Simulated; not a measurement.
# Response to strain in ScCuO2

Start from ScCuO$_{2}$ (space group P6_3/mmc, No. 194; a = 3.203 Å, c = 11.284 Å). Axes: x lies along a and z along c of the hexagonal cell.

Strains are applied to the cell and any free atomic positions relax; under biaxial strain the out-of-plane vector relaxes too.

All numbers come from PBEsol (plane waves to 420 eV, PAW, no spin-orbit coupling).

| biaxial strain, plane normal [001], relaxed out of plane (%) | out-of-plane strain (%) |
|---|---|
| 0 | 0.00 |
| 0.75 | -0.42 |
| 1.5 | ? |
| 2.25 | -1.25 |
| 3 | -1.66 |

Question: Fit ε⊥ = −νε + γε² (strains in %) to the rows shown and predict the withheld row.

Answer: Least squares on the printed values gives ν = 0.56 (the biaxial Poisson response) and γ = 0.003 (largest residual 0.00 %); this predicts -0.84 %, and the run gives -0.83 %, in agreement.

No phonon test of stability was made. No Hubbard U is applied. All final runs are without spin polarisation.

The program is an electronic-structure code.
